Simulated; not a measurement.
# Antifluorite K2Se

Calculation: r²SCANh (PAW).

Numerical settings: plane-wave cutoff 520 eV, 6×6×6 k mesh, Fermi–Dirac smearing 0.01 eV, scalar-relativistic PAW data made under PBE.

Cell: measured lattice: a = b = c = 7.6760 Å, α = β = γ = 90.00°.

| Item | Result |
|---|---|
| band gap | 3.07 eV (on the SCF k mesh) (indirect) |
| smallest direct gap on the k points sampled | 3.20 eV |

Note: cell and atoms aren't relaxed at this level.

Spin–orbit coupling is not included.

Computed values are for the static lattice.
